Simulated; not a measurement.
Cost and result by functional for the adsorption energy of N on the (111) surface of silicon (2x2 Si adatom at T4; a constructed slab, bottom: 4 H on 4 bottom sites), one in a cell of 52 Å², started at the site 'over Si at depth 1.3 Å', in the program (plane waves, PAW). Single points on the PBE structure, on one kind of machine; costs are rough ratios of the slab run's core time (references not counted) to the cheapest single point. r2SCAN's cost holds its higher cutoff (500 against 420 eV). Differences are taken against r2SCAN for comparison alone: no measured value is at hand, so the table doesn't rank accuracy.

Slab: 38 atoms, 12.9 Å thick at the start with caps and adatoms under the adsorbate (thin: gaps and levels are the slab's own); k 3x3x1, smearing 0.01 eV, dipole-corrected; 20 atoms held, the rest relaxed; symmetry of the start imposed; spin-polarised, ending with about 1.0 μB a cell; orders that need a larger cell were not tried, no spin-orbit, no U, no dispersion correction. At the end it is bonded to 2 Si. In PBE it is, or lies within 0.03 eV of, the lowest of the starts that converged. These notes are the PBE run's. r2SCAN: The program's check for a lower electronic state was not made. Adsorption energies are against ½ N2(g). A negative adsorption energy means that the adsorbate is more stable on the surface than in its reference.

```tsv
functional	relative cost	adsorption energy (eV)	less r2SCAN (eV)
RPBE	1	-0.02	0.48
r2SCAN	2	-0.50	0.00
PBE (the relaxed run's value)	–	-0.20	0.30
```

The values span 0.48 eV, while the single points' costs differ by a factor of roughly 2. Differences are of unrounded values.

The program is a quantum-chemistry and plane-wave code.
